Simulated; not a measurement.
Start of a relaxation of Pt(Al,Ga) alloy cell Al3GaPt4 (FeSi (B20) type start), prepared with a machine-learned potential:

```
CELL_PARAMETERS angstrom
      4.93343     0.00292     4.93402
      0.00315     4.93366     4.93380
     -0.00244    -4.93341     4.93354
ATOMIC_POSITIONS crystal
  Pt 0.85228 0.07839 0.42601
  Pt 0.85411 0.56637 0.92443
  Pt 0.64703 0.28386 0.92478
  Pt 0.64669 0.77234 0.42499
  Pt 0.35543 0.57046 0.72070
  Pt 0.34143 0.07843 0.23131
  Pt 0.14733 0.07776 0.92478
  Pt 0.15582 0.57090 0.42152
  Al 0.15458 0.42296 0.07719
  Al 0.15465 0.92207 0.57679
  Al 0.34702 0.22919 0.57610
  Al 0.34411 0.73368 0.07780
  Ga 0.65107 0.92342 0.77109
  Al 0.65378 0.42323 0.26832
  Al 0.84668 0.42389 0.57650
  Ga 0.84800 0.92305 0.07769
```

Calculation: PBE (plane waves to 420 eV, PAW). No spin–orbit coupling. Its k-point mesh 7×6×6, Fermi–Dirac width 0.05 eV.

Held fixed: nothing of the cell; free forces relaxed under 0.03 eV/Å.

### Question
What does it relax into, and how much energy is released?

### Answer
The energy falls by 0.059 eV, and the end has space group P1.

```
CELL_PARAMETERS angstrom
      4.92799     0.00283     4.93104
      0.00242     4.92879     4.93145
     -0.00201    -4.92756     4.93022
ATOMIC_POSITIONS crystal
  Pt 0.84721 0.07916 0.42406
  Pt 0.84818 0.57285 0.92262
  Pt 0.65046 0.27673 0.92411
  Pt 0.65434 0.76471 0.42254
  Pt 0.34950 0.57437 0.72801
  Pt 0.34213 0.07879 0.23388
  Pt 0.15028 0.07796 0.92388
  Pt 0.15789 0.57574 0.42081
  Al 0.15666 0.42092 0.07771
  Al 0.15684 0.92245 0.57747
  Al 0.34335 0.23347 0.57833
  Al 0.34330 0.73533 0.07861
  Ga 0.65533 0.92256 0.76493
  Al 0.65574 0.42246 0.26626
  Al 0.84582 0.42133 0.57728
  Ga 0.84297 0.92117 0.07950
```
